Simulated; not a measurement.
BeSe: energy against volume

BeSe (zinc blende, F-43m, 16.865 Å³/atom at rest, cube axes along x, y and z) under an equal strain ε along all three axes. PBEsol in a plane-wave DFT program (PAW, default set), 420 eV, 11×11×11 Γ-centred mesh, Fermi-Dirac smearing 0.05 eV; ions are relaxed within the symmetry of each cell.

Here V stands for volume and E for E less E0.

| volume (Å³/atom) | E less E0 (meV/atom) | pressure (GPa) |
|---|---|---|
| 15.873 | 15.94 | 5.41 |
| 16.117 | 8.83 | 3.93 |
| 16.364 | 3.87 | 2.54 |
| 16.613 | 0.95 | 1.23 |
| 16.865 | 0.00 | 0.00 |
| 17.119 | 0.93 | -1.16 |
| 17.376 | 3.67 | -2.24 |
| 17.635 | 8.13 | -3.26 |
| 17.897 | 14.25 | -4.21 |
| 18.429 | ? | ? |

Question: Using the third-order Birch-Murnaghan form, a cubic in V^(-2/3), estimate the missing E at V = 18.429 from the other rows, showing the fit.

Answer: With u = V^(-2/3) - 0.152, the rows have u = 0.006329, 0.004727, 0.003146, 0.001592, 0.000058, -0.001450, -0.002938, -0.004401, -0.005845. Least squares gives E = 0.001 - 51.0·u + 407188·u² - 199284·u³. Residuals (row less fit): 0.002, -0.007, 0.006, -0.001, 0.001, -0.002, -0.001, 0.001, 0.000; standard error 0.004 (degrees of freedom: 5). Its minimum lies at u = 0.000063, so V0 = (0.152063)^(-3/2) = 16.86. There d²E/du² = 814300 and d³E/du³ = -1196000, so B0 = (4/9) × 16.86^(-7/3) × 814300 × 0.160218 = 79.5 GPa (the last factor turns the table's units into GPa). At the withheld row, u = -0.008672, so E = 0.001 - 51.0 × (-0.008672) + 407188 × (-0.008672)² - 199284 × (-0.008672)³ = 31.195 meV/atom. The calculation gives 31.16 meV/atom, 0.035 meV/atom below the prediction (0.1 % of the range of E in the table). The row lies outside the fitted rows, so this is an extrapolation. The fitted rows scatter only by rounding.

Other structures, which can take over under pressure, weren't tried. Rows are the converged runs of the series near zero and its far end; series whose fitted rows scatter by over a few per cent of the range, as at a crossing or softening among them, aren't shown in this form.
